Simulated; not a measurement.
Start from GaN in the wurtzite structure (space group P6_3mc, No. 186).

```xyz
4
Lattice="3.1826 0.0000 0.0000 -1.5913 2.7562 0.0000 0.0000 0.0000 5.1853" Properties=species:S:1:pos:R:3 pbc="T T T"
Ga     1.5913     0.9187     0.0047
Ga     0.0000     1.8375     2.5974
N      1.5913     0.9187     3.2371
N      0.0000     1.8375     0.6445
```

The other end (x = 1) is InN in the wurtzite structure (space group P6_3mc, No. 186): 15.47 Å³/atom, gap zero.

Computed with Kohn–Sham DFT with the PBEsol functional, run with PAW and 420 eV plane waves, no spin-orbit coupling.

For the base:

Band gap: 1.88 eV
Valence-band top at Γ: 0.00, 0.00, -0.04 eV

Modification: In replaces 66.7 % of the Ga, ordered in a cell of 12 atoms (starting symmetry Cm) and fully relaxed.

Tabulated Pauling electronegativity and covalent radius: Ga 1.81, 1.22 Å; In 1.78, 1.42 Å.

Starting cell:

```yaml
crystal:
  lattice:
    - [3.41973, 0.00000, 0.00000]
    - [-1.70987, -2.96157, 5.57163]
    - [0.00000, -5.92315, -5.57163]
  atoms:
    - { symbol: In, position: [0.44475, 0.88950, 0.88859] }
    - { symbol: In, position: [0.77808, 0.55616, 0.55525] }
    - { symbol: Ga, position: [0.11141, 0.22283, 0.22192] }
    - { symbol: In, position: [0.05586, 0.11172, 0.61081] }
    - { symbol: Ga, position: [0.38919, 0.77838, 0.27747] }
    - { symbol: In, position: [0.72253, 0.44505, 0.94414] }
    - { symbol: N, position: [0.65254, 0.30508, 0.68079] }
    - { symbol: N, position: [0.98587, 0.97175, 0.34746] }
    - { symbol: N, position: [0.31921, 0.63842, 0.01413] }
    - { symbol: N, position: [0.93032, 0.86064, 0.73635] }
    - { symbol: N, position: [0.26365, 0.52730, 0.40301] }
    - { symbol: N, position: [0.59699, 0.19397, 0.06968] }
```

Q: How does this affect the mean first-shell distances, band gap, valence-band top at Γ and deviation of the volume from the linear?

A: The mean first-shell distances comes out as Ga–N 1.999 Å (shortest in the end compound 1.946 Å), In–N 2.138 Å (shortest in the end compound 2.156 Å); the band gap drops by 1.72 eV, from 1.88 eV to 0.16 eV; the valence-band top at Γ (three highest levels, from the VBM) goes from 0.00, 0.00, -0.04 eV to 0.00, -0.03, -0.22 eV; the deviation of the volume from the linear (Vegard-type) interpolation is -0.5 %.

These are small ordered cells, not random alloys; other orderings at the same x differ. Whether these cells are dynamically stable was not tested. All final runs are without spin polarisation. The zero or small gap of In2GaN3 and InN can change with the level of theory.
